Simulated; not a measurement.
F on the 1x1 (0001) surface of hexagonal WC (cut with top plane W), one in a 2x1 cell, started at the site 'over C at depth 1.4 Å'

Host crystal: hexagonal WC, a metal or without a clear band gap (PBE).

Level of theory: PBE (plane waves to 420 eV, PAW).

Slab: 15 atoms, 8.4 Å thick at the start under the adsorbate (thin: gaps and levels are the slab's own); k 6x12x1, smearing 0.1 eV, dipole-corrected; 6 atoms held, the rest relaxed; symmetry of the start imposed; no spin, no spin-orbit, no U, no dispersion correction. At the end it is bonded to 3 W. In PBE it is, or lies within 0.03 eV of, the lowest of the starts that converged.

```
Property                                                                                                               Result
--------------------------------------------------------------------------------------  -------------------------------------
adsorption energy against ½ F2(g)                                                                                    -3.66 eV
work function of the top face                                                                                         4.10 eV
change of the work function                                                                                          -0.80 eV
change of the step from the bottom to the top vacuum level, against the clean slab                                   -0.77 eV
energy released by relaxation                                                                                        0.054 eV
height of the binding atom over the mean of the host atoms within 0.3 Å of the top one                                1.435 Å
nearest host atoms of the binding atom                                                  W at 2.23 Å, W at 2.24 Å, C at 2.78 Å
largest move of a host atom                                                                                            0.04 Å
cost                                                                                            around 5 core-minutes (rough)
```

A negative adsorption energy means that the adsorbate is more stable on the surface than in its reference.
